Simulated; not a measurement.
Base system: SnO in the litharge type structure (space group P4/nmm, No. 129; layered, stacked along the Cartesian z axis).

```yaml
crystal:
  lattice:
    - [3.77006, 0.00000, 0.00000]
    - [0.00000, 3.77006, 0.00000]
    - [0.00000, 0.00000, 4.55986]
  atoms:
    - { symbol: Sn, position: [0.50000, 0.00000, 0.25348] }
    - { symbol: Sn, position: [0.00000, 0.50000, 0.74652] }
    - { symbol: O, position: [0.00000, 0.00000, 0.00000] }
    - { symbol: O, position: [0.50000, 0.50000, 0.00000] }
```

Cartesian axes are those of the cell as printed.

The values are results of plane-wave PAW DFT at the PBEsol-D3(BJ) level (unnamed code 420 eV), no spin-orbit coupling, not measurements.

Before the change:

- Pressure: 0.0 GPa

One thing is altered: tensor shear ε_yz = −2.47 % (engineering shear γ = -0.0494), atoms relaxed at fixed cell.

**Question.** What does the calculation give for the energy relative to the base after the change?

**Answer.** The energy rises by 4.8 meV/atom.

**Question.** Predict the new largest internal atomic displacement.

**Answer.** The largest internal atomic displacement amounts to 0.039 Å.

At this level the bands of SnO overlap, though the real crystal is a semiconductor. Without a gap, meshes like the base's 12×12×10 leave anisotropic stresses uncertain by several tenths of a GPa, and small strain energies with them. The cells carry an imposed strain or load. No phonon test of stability was made. All final runs are without spin polarisation.
